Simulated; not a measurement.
## Response to strain in WSe2

Base system: WSe2 in the 2H-MoS2 type structure (space group P6_3/mmc, No. 194; a = 3.2995 Å, c = 13.1475 Å; layered, stacked along the Cartesian z axis). Axes: x lies along a and z along c of the hexagonal cell.

Strains are applied to the cell and any free atomic positions relax; under biaxial strain the out-of-plane vector relaxes too.

Calculations: r2SCAN+rVV10, no SOC, earlier PAW set.

Candidates:
(a) uniaxial strain ε_zz = +1.28 %
(b) biaxial strain −4.89 %, plane normal [001], relaxed out of plane
(c) isotropic strain +1.90 %

For the base:

The smallest direct gap is 1.61 eV.

### Question
Order them by smallest direct gap, highest first.

### Answer
(b) biaxial strain −4.89 %, plane normal [001], relaxed out of plane (1.77 eV), (a) uniaxial strain ε_zz = +1.28 % (1.63 eV), (c) isotropic strain +1.90 % (1.41 eV)

With W present, leaving out spin-orbit coupling can change the band edges. No phonon test of stability was made.
